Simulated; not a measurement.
The parent structure is GaSb in the zinc blende structure (space group F-43m, No. 216).

```yaml
crystal:
  lattice:
    - [0.00000, 3.10671, 3.10671]
    - [3.10671, 0.00000, 3.10671]
    - [3.10671, 3.10671, 0.00000]
  atoms:
    - { symbol: Ga, position: [0.00000, 0.00000, 0.00000] }
    - { symbol: Sb, position: [0.25000, 0.25000, 0.25000] }
```

Cartesian axes are those of the cell as printed.

Method: PBE, no spin-orbit coupling.

Base values:

```
Quantity            Value
---------------  --------
Pressure          0.0 GPa
Volume per atom  29.99 Å³
Band gap             zero
```

Modification: biaxial strain +2.50 %, plane normal [111], relaxed out of plane (Cartesian); in-plane vectors clamped, the third vector and the atoms free.

### Question
Predict the new energy relative to the base.

### Answer
The energy grows by 11 meV/atom.

### Question
Predict the new pressure.

### Answer
The pressure (mean of the normal stresses, compression positive) goes from zero to -1.5 GPa.

### Question
Predict the new volume per atom.

### Answer
The volume per atom rises by 1.17 Å³ (29.99 Å³ → 31.16 Å³).

### Question
What happens to the band gap?

### Answer
The band gap remains zero.

With Sb present, leaving out spin-orbit coupling can change the band edges. Stability against distortions was not tested. The final runs are not spin-polarised. The zero or small gap of GaSb can change with the level of theory.
